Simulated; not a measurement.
A computed series for HfO2: thickness series

The reference is HfO2 in the fluorite structure (space group Fm-3m, No. 225; a = 5.098 Å). Axes: x, y, z lie along the cube axes.

Free-standing slabs (3 atom(s) a layer) normal to [111] with 15 Å of vacuum; in-plane cell held at bulk.

All numbers come from plane-wave PAW DFT at the PBE level (unnamed code 420 eV), no SOC, earlier PAW set.

Candidates:
(a) 1 layer
(b) 5 layers
(c) 4 layers
(d) 2 layers

For the base:

Band gap: 3.75 eV

Problem. Order them by band gap, highest first.

Solution. (d) 2 layers (4.38 eV), (c) 4 layers (4.02 eV), (b) 5 layers (3.94 eV), (a) 1 layer (3.55 eV)

With Hf present, leaving out spin-orbit coupling can change the band edges. No phonon test of stability was made. This is not the structure that HfO2 has at room temperature and ambient pressure.
